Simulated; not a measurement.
```
PbS
1.0
    0.00000     2.84944     2.84944
    2.84944     0.00000     2.84944
    2.84944     2.84944     0.00000
Pb S
1 1
Cartesian
  0.00000   0.00000   0.00000
  2.84944   2.84944   2.84944
```

No spin polarisation.

Calculations: DFT with LDA, PAW potentials and a 420 eV plane-wave cutoff, no SOC. k-mesh 10×10×10 (Γ-centred); smearing 0.05 eV (Fermi–Dirac).

**Question.** What is the computed pressure?

**Answer.** 57.4 kbar.

The cells carry an imposed strain or load. No phonon test of stability was made. The cell was made from PbS in the rock salt structure (space group Fm-3m, No. 225) by this change: isotropic strain −2.50 %.
